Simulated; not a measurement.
System: interstitial F in spinel MgAl2O4 (charge state -1). The step: a concerted move, in which F travels most; the atom moves 1.05 Å along (0.07, -0.11, 0.00) of the unit cell; the moving atom starts with neighbours 2 Mg at 1.79; 6 O at 2.29 Å and ends with Al at 1.88; Mg at 1.90, Mg at 2.07; O at 2.12, O at 2.17 Å. DFT values are from the program (plane-wave PAW, 420 eV unless said) in a cell of 56 host sites, spin-restricted, static, with no finite-size correction. The charge state is imposed; whether it is stable for some Fermi level was not computed. Sites that were not tried may lie lower. For the PBE band: the saddle point's order was not checked.

```json
[
 {"Level": "CHGNet universal potential (has no charge state), its own band", "Forward barrier (eV)": "0.10", "Cost of the band or of the saddle's single point": "-"},
 {"Level": "PBE, the Γ point alone, band relaxed", "Forward barrier (eV)": "0.43", "Cost of the band or of the saddle's single point": "roughly 5 core-minutes"},
 {"Level": "PBE, a 2×2×2 k-point mesh shifted by half a step, same geometries", "Forward barrier (eV)": "0.47", "Cost of the band or of the saddle's single point": "roughly 60 core-seconds"},
 {"Level": "r2SCAN at 500 eV, the Γ point alone, same geometries", "Forward barrier (eV)": "…", "Cost of the band or of the saddle's single point": "around 30 core-seconds (rough)"}
]
```

Complete the blanks.


- r2SCAN at 500 eV, the Γ point alone, same geometries, Forward barrier (eV): 0.49

The program is a code for electronic structure.
